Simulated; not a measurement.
Consider GaAs in the zinc blende structure (space group F-43m, No. 216; a = 5.746 Å).

The other end (x = 1) is AlAs in the zinc blende structure (space group F-43m, No. 216): 23.50 Å³/atom, gap 1.50 eV.

Calculations: PBE, without spin-orbit coupling.

Base values:

```
Item                                 Value
---------------------  -------------------
Valence-band top at Γ  0.00, 0.00, 0.00 eV
Band gap                           0.16 eV
```

It is then changed as follows: a fraction x = 0.75 of the Ga sites is given to Al, ordered in a cell of 8 atoms (starting symmetry P-4m2) and fully relaxed.

Tabulated Pauling electronegativity and covalent radius: Ga 1.81, 1.22 Å; Al 1.61, 1.21 Å.

Starting cell:

```xyz
8
Lattice="0.0000 -2.8664 -2.8664 0.0000 -2.8664 2.8664 -11.4655 0.0000 0.0000" Properties=species:S:1:pos:R:3 pbc="T T T"
As    -7.1659    -1.4332    -1.4332
As    -4.2996    -1.4332     1.4332
As    -1.4332    -1.4332    -1.4332
As   -10.0323    -1.4332     1.4332
Al     0.0000     0.0000     0.0000
Al    -8.5991    -2.8664     0.0000
Al    -5.7328     0.0000     0.0000
Ga    -2.8664    -2.8664     0.0000
```

Problem. How does this affect the electron mass?

Solution. The electron mass comes out as 0.10 mₑ along c, 0.083 mₑ across (at Γ).

Problem. Estimate the effect on the valence-band top at Γ.

Solution. The valence-band top at Γ (three highest levels, from the VBM) becomes 0.00, 0.00, -0.02 eV (base: 0.00, 0.00, 0.00 eV).

Problem. What does the calculation give for the band gap after the change?

Solution. The band gap goes up by 1.11 eV, from 0.16 eV to 1.27 eV.

Problem. What happens to the mean first-shell distances?

Solution. The mean first-shell distances comes out as Ga–As 2.488 Å (end compound 2.488 Å), Al–As 2.480 Å (end compound 2.480 Å).

These are small ordered cells, not random alloys; other orderings at the same x differ. Masses are band curvatures over ±0.01 Å⁻¹ around the edge. Whether these cells are dynamically stable was not tested. The zero or small gap of GaAs can change with the level of theory.
